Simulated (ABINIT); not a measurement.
# Converging the plane-wave cutoff: HfO2 (I4mm, 3 atoms in the cell)

```yaml
crystal:
  lattice:
    - [0.00000, 2.53238, 2.53238]
    - [2.53238, 0.00000, 2.53238]
    - [2.53238, 2.53238, 0.00000]
  atoms:
    - { symbol: Hf, position: [0.00987, 0.00987, 0.99013] }
    - { symbol: O, position: [0.25000, 0.25000, 0.25000] }
    - { symbol: O, position: [0.75000, 0.75000, 0.75000] }
```

Method of the run: PBE, norm-conserving pseudopotentials (PseudoDojo nc-sr-05 PBE standard) (plane waves; ABINIT).

Base settings: pseudos = [Hf.upf, O.upf]; ecut = 84 Ry; occopt = 3; tsmear = 0.00073499 Ha; ngkpt = 3 3 3; nshiftk = 1; shiftk = 0 0 0; potentials = PseudoDojo nc-sr-05 PBE standard; nband = 17; kptopt = 1.

The second cell is the first with its lattice scaled by 0.98.

The mesh stays at the base's, so the ladder's end is converged at best in this setting alone.

Only quantities that move along the ladder and can be compared are tabulated; the gap is left out on so coarse a mesh.

The count of work is k-points × plane waves × bands × iterations; it is no time. 

The starting cell has typed, rounded lattice constants, without a prior relaxation at this level. Its lattice was rescaled by up to half a per cent. One atom was moved a little off its site on purpose.

| ecut | free energy less the last step's (meV/atom) | energy of the compressed cell less the first (meV/atom) | pressure (GPa) | largest difference of a force vector from the last step's (eV/Å) | count of work / last |
|---|---|---|---|---|---|
| 30 Ry | 5547.66 | 66.72 | -161.96 | 0.002 | 0.048 |
| 34 Ry | 3493.29 | 83.88 | -127.30 | 0.158 | 0.065 |
| 38 Ry | 2183.89 | -17.61 | -96.72 | 0.092 | 0.075 |
| 42 Ry | 1303.19 | 58.86 | -67.84 | 0.015 | 0.088 |
| 46 Ry | 797.44 | 16.74 | -47.20 | 0.027 | 0.099 |
| 50 Ry | 411.48 | 63.06 | -28.14 | 0.011 | 0.11 |
| 58 Ry | 111.23 | 46.57 | -8.62 | 0.003 | 0.16 |
| 68 Ry | 15.58 | 45.40 | 0.35 | 0.002 | 0.20 |
| 76 Ry | 2.40 | 43.90 | 2.21 | 0.001 | 0.23 |
| 84 Ry | 0.55 | 43.95 | 2.60 | 0.000 | 0.27 |
| 92 Ry | 0.39 | 43.95 | 2.63 | 0.000 | 0.31 |
| 100 Ry | 0.32 | 43.95 | 2.63 | 0.000 | 0.35 |
| 114 Ry | 0.25 | 43.95 | 2.64 | 0.000 | 0.43 |
| 126 Ry | 0.20 | 43.95 | 2.63 | 0.000 | 0.49 |
| 148 Ry | 0.11 | 43.95 | 2.64 | 0.000 | 0.63 |
| 168 Ry | 0.08 | 43.95 | 2.64 | 0.000 | 0.76 |
| 202 Ry | 0.00 | 43.94 | 2.64 | 0.000 | 1.0 |

Coarsest ecut that holds the free energy within 1 meV/atom of the last step, with all finer ones: 84 Ry, at 0.27 of the last step's count of work; the step before is off by 2.4 meV/atom.

Coarsest ecut that holds the forces within 0.005 eV/Å of the last step, with all finer ones: 58 Ry, at 0.16 of the last step's count of work; the step before is off by 0.011 eV/Å.

Coarsest ecut that holds the energy of the compressed cell less the first within 0.2 meV/atom of the last step, with all finer ones: 76 Ry, at 0.23 of the last step's count of work; the step before is off by 1.5 meV/atom.

The energy difference between the two cells stays within 1 meV/atom of the last step's from 76 Ry on, the total only from 84 Ry on: much of the error is common to both cells and cancels.

At the lowest cutoff the pressure lies 165 GPa under the last step's, the usual sign of Pulay stress in an incomplete plane-wave basis.
